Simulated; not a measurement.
Surface energy of the (100) surface of LaB6 in its 1x1 cell (cut with top plane B, bottom plane 4 B), outermost plane spacing 0.83 Å in the ideal cut, worked from total energies, which count from the potentials' own zero.

The numbers are results of LDA, at the PBE geometry (plane waves to 420 eV, PAW), not measurements.

Slab: 21 atoms, B18La3, 11.2 Å thick at the start; k 9x9x1, smearing 0.1 eV, dipole-corrected; single point; on the structure that PBE left under its start's symmetry; no spin, no spin-orbit, no U.

```csv
quantity,value
"slab, B18La3",-20927.8774 eV
"bulk cell, B6La, on the slab's in-plane mesh",-6978.7124 eV
area of one face,17.265 Å²
```

**Question.** What surface energy follows, as the mean over the slab's two faces?

**Answer.** the slab holds N = 3 bulk cells, so E(slab) − N·E(bulk) = 8.260 eV. Divided by 2A = 34.53 Å² this is 239.2 meV/Å², and with 1 eV/Å² = 16.02 J/m², γ = 3.83 J/m².
